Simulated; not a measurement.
## Gap of zincblende GaN (F-43m) by level, uniaxial stress along [001]

```xyz
2
Lattice="0.0000 2.2491 2.2491 2.2491 0.0000 2.2491 2.2491 2.2491 0.0000" Properties=species:S:1:pos:R:3 pbc="T T T"
Ga     0.0000     0.0000     0.0000
N      1.1245     1.1245     1.1245
```

One set of cells (cell and atoms relaxed with PBEsol, then loaded; compression positive), bands by the program at 2 levels. SOC is spin-orbit coupling.

```json
[
 {"Level": "PBE+SOC", "gap at -20.00 GPa (eV)": "1.233", "gap unloaded (eV)": "1.752", "gap at 12.00 GPa (eV)": "1.564"},
 {"Level": "r2SCAN+SOC", "gap at -20.00 GPa (eV)": "1.630", "gap unloaded (eV)": "2.166", "gap at 12.00 GPa (eV)": "1.989"}
]
```

**Question.** Compare the spread of the gaps with that of the shifts.

**Answer.** Shifts from the unloaded gap: PBE+SOC -0.519 and -0.188 eV; r2SCAN+SOC -0.536 and -0.177 eV. The unloaded gaps spread over 0.414 eV and the shifts over 0.017 eV, so the levels agree better on the shift. Adding the shifts of PBE+SOC to the unloaded gap of r2SCAN+SOC gives 1.647 and 1.978 eV, against 1.630 and 1.989 eV computed.

 Gaps are resolved to about 0.01 eV; the mean electron masses of the levels agree within half at each load. Every relaxation keeps the zincblende phase, so a transition, a distortion that breaks the symmetry or fracture can't show.

GaN (F-43m) is not the form stable at room temperature and pressure; it is a metastable, high-pressure, high- or low-temperature or hypothetical form.
